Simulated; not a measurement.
DFT, PBE, plane waves, the program's default PAW files: Ru(0001) slab of 4 layers, 3x3, atoms displaced (Ru36), unrelaxed, 36 atoms. Basis and mesh were picked for this test and aren't claimed converged.

```
Quantity                                                 Result
-----------------------------  --------------------------------
cell                           8.12, 8.12, 20.42 Å; 90, 90, 60°
distance to the nearest atom                     2.57 to 2.67 Å
task                                               single point
k mesh                                                    4×4×1
hamiltonian.xc                                              pbe
kind of files                                               paw
scf.occupations.method                              fermi_dirac
scf.occupations.width                                    0.1 eV
output.forces                                              true
memory maximum (--max-ram)                               200GiB
accuracy                                       medium (default)
basis.precision                                  auto (default)
basis.xc_grid                                       2 (default)
scf.eigensolver.kind                             auto (default)
scf.mixing.algorithm                             auto (default)
scf.mixing.preconditioner                        auto (default)
scf.convergence.dr2_threshold                   1e-07 (default)
scf.lower_state_search                          light (default)
k-points after symmetry                                      10
bands at the start                                          346
electrons                                                   576
plane waves at Γ                                          22791
cutoff (eV)                                                 420
FFT grid                                              60×60×144
symmetry operations                                           1
```

Hardware: Arm Neoverse V2, 96 cores on 1 socket, no SMT, 1 L3 cache group; 94 cores' worth of CPU time may be used.

Times are wall-clock medians of two to five runs, from launch to exit, with nothing else on the machine. Processes are pinned to neighbouring cores unless said otherwise. The times hold for this build (release build for Arm (Neoverse V2), one process with threads). Scratch files lie in a memory file system.

Started as
```bash
OMP_NUM_THREADS=32 DFT_TIMINGS=1 dft run --backend cpu --threads 32 --max-ram 200GiB --events-out run.ndjson --runs-dir run.runs --progress --plain run.yaml
```
(32 threads, scf.mixing.preconditioner = auto (default)) it takes 20 s and 9 SCF iterations (all cycles of the run, searches included).

Q: Estimate the wall time with scf.mixing.preconditioner = none.

A: About 47 s (2 runs within 1 %): 2.3× as long. The largest move is in band solves (diag): 17 s to 43 s. The band solves carry the change: the iterations make 62561 against 138827 applications of H to a band, at 0.28 against 0.31 ms of diag time each. As resolved by the program: preconditioner LDOS against none. SCF iterations (all cycles of the run, searches included) go from 9 to 27; applications of H to a band go from 62961 to 139237. Change in the result: energy under 0.001 meV/atom, forces (largest component) 0.026 meV/Å.

Keys are those of the program.
